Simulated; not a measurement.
**(Si,Ge): GeSi**

A 16-atom cell of (Si,Ge) started in the diamond structure, site fractions Si 0.500, Ge 0.500, short-range order +0.25 in the first shell of the mixed sites (0 is random, a negative value favours unlike neighbours), space group R-3m at the end, an ordered arrangement that its symmetry holds.

The mixing enthalpy is taken against the end members in the diamond type, relaxed in the same cell and mesh.

Methods: PBE (plane waves to 420 eV, PAW); HSE06 (plane waves to 420 eV, PAW). Geometries and values that name no level are of the first. Scalar-relativistic, without spin–orbit coupling; PBE gaps are too small against experiment. Its k-point mesh 4×4×4, Fermi–Dirac width 0.01 eV. HSE06 ran on meshes of its own (3×3×3); its edges and gaps are taken over the mesh and over extra points off it, mostly where PBE has its edges.

* **volume per atom**: 21.98 Å³
* **Ge–Si bonds**: 2.426 Å on average, from 2.426 to 2.426 (12)
* **Si–Si bonds**: 2.401 Å on average, from 2.380 to 2.436 (10)
* **Ge–Ge bonds**: 2.453 Å on average, from 2.428 to 2.469 (10)
* **mixing enthalpy per site of the mixed sublattice**: 21 meV
* **departure of the mean lattice parameter from Vegard's line**: -0.2 %
* **PBE gap over the mesh and listed points off it**: 0.42 eV
* **HSE06 gap (3×3×3 mesh)**: 1.03 eV

```
CELL_PARAMETERS angstrom
      0.00068     5.60209     5.60209
      5.60278     0.00000     5.60278
      5.60278     5.60278     0.00000
ATOMIC_POSITIONS crystal
  Si 0.99641 0.00330 0.99698
  Si 0.99641 0.00330 0.50330
  Ge 0.00020 0.49993 0.99993
  Si 0.99641 0.49698 0.50330
  Ge 0.50332 0.00345 0.99661
  Si 0.50079 0.99974 0.49974
  Ge 0.50332 0.49661 0.99661
  Ge 0.50332 0.49661 0.50345
  Ge 0.12168 0.12155 0.12839
  Si 0.12421 0.12526 0.62526
  Ge 0.12168 0.62839 0.12839
  Ge 0.12168 0.62839 0.62155
  Si 0.62859 0.12170 0.12802
  Si 0.62859 0.12170 0.62170
  Ge 0.62480 0.62507 0.12507
  Si 0.62859 0.62802 0.62170
```
